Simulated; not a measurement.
Consider the following.

```
CELL_PARAMETERS angstrom
      1.55780     0.84930     5.78545
     -1.55780     0.84930     5.78545
      0.00000    -1.69860     5.78545
ATOMIC_POSITIONS crystal
  Mo 0.00297 0.00297 0.99421
  S  0.75704 0.75704 0.76012
  S  0.57329 0.57329 0.57897
```

No spin polarisation.

Computed with PBEsol-D3(BJ) (plane waves to 420 eV, PAW, no spin-orbit coupling). Γ-centred 12×12×12 mesh, Fermi–Dirac width 0.05 eV.

Q: Predict the gap character and band gap.

A: The gap character comes out as indirect, A → Γ–C (53 % along). The band gap is 0.50 eV.

The cells carry an imposed strain or load. Whether these cells are dynamically stable was not tested. The cell was made from MoS2 in the 3R-MoS2 type structure (space group R3m, No. 160; layered, stacked along the Cartesian z axis) by this change: uniaxial strain ε_yy = −5.57 %.

The program is an electronic-structure code.
